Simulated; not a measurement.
The reference is InSb in the zinc blende structure (space group F-43m, No. 216; a = 6.4497 Å). Axes: x, y, z lie along the cube axes.

All numbers come from DFT with LDA, PAW potentials and a 420 eV plane-wave cutoff, no spin-orbit coupling. At this level unstrained InSb wrongly has no gap: at Γ the s-like conduction level falls below the p-like valence top. The lowest empty level at Γ under shear is therefore a split-off p-like level, not the usual s-like valley, and energies above the VBM are not those of real InSb.

Strains are applied to the cell and any free atomic positions relax.

One change was made to it. Results:

The valley order (the lowest conduction-band minima on the path, energy above the VBM, named in the base's zone) amounts to Γ 0.01 eV; L along [1-1-1] 0.12 eV; L along [111] 0.45 eV; X along [001] 0.83 eV; the energy goes up by 4.9 meV/atom; the shortest interatomic distance drops by 0.011 Å, from 2.793 Å to 2.782 Å.

Q: Which change produced these results?
(A) tensor shear ε_xy = +1.14 %
(B) tensor shear ε_xy = +0.29 %
(C) tensor shear ε_xy = +2.00 %
(D) tensor shear ε_xy = +0.86 %
(E) tensor shear ε_xy = +0.57 %

A: C, tensor shear ε_xy = +2.00 %. For comparison, the valley order in the other runs: tensor shear ε_xy = +1.14 % gives Γ 0.01 eV; L along [1-1-1] 0.26 eV; L along [111] 0.45 eV; a point along [001], about 0.8 Å⁻¹ from Γ 1.00 eV; tensor shear ε_xy = +0.29 % gives Γ 0.01 eV; L along [1-11] 0.39 eV; L along [11-1] 0.44 eV; a point along [001], about 0.8 Å⁻¹ from Γ 1.11 eV; tensor shear ε_xy = +0.86 % gives Γ 0.01 eV; L along [1-11] 0.30 eV; L along [11-1] 0.45 eV; a point along [001], about 0.8 Å⁻¹ from Γ 1.04 eV; tensor shear ε_xy = +0.57 % gives Γ 0.01 eV; L along [1-11] 0.35 eV; L along [11-1] 0.44 eV; a point along [001], about 0.8 Å⁻¹ from Γ 1.08 eV.

With Sb present, leaving out spin-orbit coupling can change the band edges. No phonon test of stability was made. The final runs are not spin-polarised.
